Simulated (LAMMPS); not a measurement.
Molecular dynamics of a periodic row of edge dislocations in Pd (fcc), 139 Å apart on the (111) plane, under a shear stress of 100 MPa at 300 K (18180 atoms).

Method: classical MD, pair style eam, the elements' _u3.eam files (universal-3 set of Foiles, Baskes and Daw); code LAMMPS.

```
Property                                           Value
------------------------  ------------------------------
dislocation speed                           1112 ± 3 m/s
drag coefficient τ b / v                     2.5e-5 Pa s
cost                      around 21 core-minutes (rough)
```

Potential: the _u3.eam files of the LAMMPS distribution; the Cu file's header cites Foiles et al, Phys Rev B, 33, 7983 (1986).

Caution: at such speeds drag grows with speed, so τ b / v is not the low-speed coefficient.

Errors shown are sampling errors alone.
